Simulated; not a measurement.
**alpha quartz (0 0 1) on rock-salt MgO (1 1 1) (film strained to the substrate, faces as cut)**

A periodic stack without vacuum, alpha quartz (0 0 1) on rock-salt MgO (1 1 1) (film strained to the substrate, faces as cut): substrate slab Mg18O15, film Si6O10, surface cells [[-1, 2], [-1, -1]] and [[1, 0], [0, 1]], film strained by +3.8 and +3.8 %, faces Mg/Mg and Si/Si as cut (like faces can put a slab off its formula).

The start was prepared with a machine-learned potential, and the result is one local minimum, with the in-plane cell held and forces under 0.04 eV/Å; the film can end far from its bulk form.

Methods: PBE (plane waves to 420 eV, PAW); HSE06 (plane waves to 420 eV, PAW). Geometries and values that name no level are of the first. Spin–orbit coupling is left out; PBE gaps are too small against experiment. Its k-point mesh 5×5×1, Fermi–Dirac width 0.05 eV. HSE06 ran on meshes of its own (8×8×8, 4×4×3); its edges and gaps are taken over the mesh and over extra points off it, mostly where PBE has its edges.

| Quantity | Value |
|---|---|
| interface area | 23.5 Å² |
| period | 25.91 Å |
| gaps between the outermost planes at the two interfaces | 2.11 and 2.13 Å |
| Mg–Si contacts across the interfaces within 1.22 times the sum of covalent radii | 6, mean 2.77 Å |
| Fermi level over the substrate's valence edge (PBE) | +3.68 eV |
| valence offset, film less substrate (PBE) | +0.43 eV |
| conduction offset (PBE) | +1.42 eV |
| valence offset, film less substrate (HSE06 edges on the PBE line-up) | +0.35 eV |
| conduction offset (HSE06 edges on the PBE line-up) | +1.43 eV |
| spin-polarised check at this geometry | falls back to no moment |

```xyz
49
Lattice="5.2081 -0.0004 -0.1238 -2.6045 4.5117 0.0295 -1.0542 1.8179 25.9334" Properties=species:S:1:pos:R:3 pbc="T T T"
Mg    -0.0047     1.9735     1.0676
Mg     2.6258     0.4867     1.0738
Mg     2.6315     3.4793     1.0293
Mg     0.9494     0.5024     3.5805
Mg     0.9511     3.4986     3.5562
Mg     3.5531     2.0023     3.5118
Mg    -0.7236     3.5241     6.0560
Mg     1.8803     2.0193     6.0066
Mg     4.4840     0.5147     5.9533
Mg     0.2065     2.0371     8.5026
Mg     0.2064     5.0462     8.4811
Mg     2.8103     3.5420     8.4281
Mg    -1.4682     5.0578    10.9807
Mg     1.1354     3.5586    10.9231
Mg     3.7390     2.0631    10.8755
Mg    -0.5143     3.5741    13.5026
Mg     2.0659     2.0883    13.3946
Mg     2.0511     5.0808    13.3604
O     -0.8194     3.4945     2.3696
O      1.7871     1.9904     2.3287
O      4.3933     0.4891     2.2723
O      0.1136     2.0110     4.8189
O      2.7170     0.5061     4.7664
O      2.7169     3.5137     4.7456
O      1.0435     0.5249     7.2647
O      1.0432     3.5327     7.2434
O      3.6477     2.0284     7.1919
O     -0.6309     3.5515     9.7397
O      1.9737     2.0469     9.6899
O      1.9726     5.0547     9.6687
O      0.2972     2.0650    12.1846
O      0.2966     5.0721    12.1673
O      2.9025     3.5696    12.1063
Si     2.9740     3.7423    15.5333
Si     0.4775     3.8023    19.3029
Si     1.6925     1.5025    17.4923
O      0.1219     5.1286    18.4202
O      2.5839     2.4483    16.5010
O      0.7394     2.4794    18.3835
O     -1.8823     4.9680    16.7231
Si     3.1242     3.7956    21.0627
Si     0.6373     3.8222    24.8339
Si    -0.7237     6.0406    22.9368
O     -0.7765     3.4582    20.2797
O      0.2685     5.0317    23.7568
O      2.8123     2.4653    21.9534
O      1.8258     4.1434    20.1467
O      1.0093     2.5157    23.8754
O     -1.7743     5.1141    22.0996
```
